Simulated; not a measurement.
```yaml
crystal:
  lattice:
    - [0.00000, 2.93419, 2.93419]
    - [2.93419, 0.00000, 2.93419]
    - [2.93419, 2.93419, 0.00000]
  atoms:
    - { symbol: Ca, position: [0.00000, 0.00000, 0.00000] }
    - { symbol: Se, position: [0.50000, 0.50000, 0.50000] }
```

Levels: band masses from PBEsol with spin-orbit coupling, rigid bands run with an electronic-structure code; dielectric response from the program with LDA.

**Question.** Estimate the Fröhlich constants and the polar-limited mobilities at 300 K.

**Answer.** electrons: mass 0.38 mₑ, α = 1.01, about 79 cm²/(V·s) by Feynman's variational polaron with Hellwarth and Biaggio's mobility; holes: mass 0.60 mₑ, α = 1.27, about 38 cm²/(V·s) by Feynman's variational polaron with Hellwarth and Biaggio's mobility (ε∞ 6.0, static ε 11.8, LO 33 meV).

Model: isotropic Fröhlich coupling of one parabolic band to one effective longitudinal optical (LO) phonon, from the dielectric constants and phonon modes at the zone centre, chosen so that α equals the sum over the polar modes. Acoustic, nonpolar, intervalley and impurity scattering are left out, and they lower the mobility further; with several valleys or bands the averaged mass is a rough stand-in. Semilocal functionals tend to overestimate ε∞, which makes α low and the mobility high.

Formula and space group known from diffraction (Crystallography Open Database), not checked to be the room-temperature form: CaSe (Fm-3m).
